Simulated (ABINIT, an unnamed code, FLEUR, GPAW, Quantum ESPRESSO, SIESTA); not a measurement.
## Code comparison for AgO (F-43m, 2 atoms in the cell)

Self-consistent single point, at a second geometry (lattice scaled by 0.98). The cell is of the zincblende type, not the ordinary monoclinic form of AgO. No magnetic moments were set, though the cell has an odd number of electrons, so a magnetic state could lie lower. First geometry:

```xyz
2
Lattice="0.0000 2.5335 2.5335 2.5335 0.0000 2.5335 2.5335 2.5335 0.0000" Properties=species:S:1:pos:R:3 pbc="T T T"
Ag     0.0000     0.0000     0.0000
O      1.2668     1.2668     1.2668
```

Shared settings, as the unnamed code writes them: kpoints.mp_grid.grid = 15 15 15; scf.occupations.method = fermi_dirac; scf.occupations.width = 0.0073 Ry. Potentials and cutoffs stand in the table.

| code | model | ΔF from the first geometry (meV/atom) | pressure (GPa) | cutoff |
|---|---|---|---|---|
| SIESTA | GGA PBEsol, numerical atomic orbitals DZP, PseudoDojo PBEsol standard norm-conserving potentials (rewritten from UPF to PSML) | -13.4 | 0.93 | grid 350 Ry |
| ABINIT | PBEsol, norm-conserving pseudopotentials (PseudoDojo nc-sr-04 PBEsol standard) | -21.7 | -0.86 | 42 Ha |
| FLEUR | PBEsol, all-electron FLAPW (FLEUR), scalar-relativistic valence | -24.3 | – | Kmax 4 1/bohr |
| unnamed code | PBEsol, PAW files made with PBE | -21.8 | -1.12 | default |
| GPAW | PBEsol, GPAW PAW datasets PBEsol (made by gpaw-setup) | -20.7 | – | 950 eV |
| Quantum ESPRESSO | PBEsol, GBRV 1.5 ultrasoft (PBESOL) pseudopotentials | -18.5 | -1.26 | 40 Ry |

For Quantum ESPRESSO (by 1.0 GPa) the energy change implies a higher mean pressure, against the two pressures, than for the other programs: a sign of finite-basis (Pulay) stress.

A dash marks a value that a program does not give, or that is left out as unsure.

The spread over the programs that give each value: ΔF from the first geometry within 10.9 meV/atom; pressure within 2.19 GPa.

SIESTA uses small atom-centred bases, whose incompleteness enters pressures, forces and empty levels differently from a plane-wave cutoff. FLEUR treats all electrons, but the usual bases taken here (sphere radii, linearisation, local orbitals, empty states) were not tested for convergence, so the values are no reference for the others. The unnamed code's pressure is given at a fixed set of plane waves, as the other plane-wave codes print theirs; with its correction for the finite basis it is -0.80 GPa (the shift of 0.32 GPa shows how far the cutoff is from converged). The pressure of GPAW is left out: its cutoff lies under the one at which its stress was checked. In the pressure, SIESTA (by 2.05) lies more than 1 GPa from the median of the plane-wave programs.

The starting cell comes from a database of computed structures (which also holds hypothetical and non-ambient phases and stackings), without a prior relaxation at this level. For this run, on top of that: lattice scaled by 0.98.

Keys are those of the unnamed code.
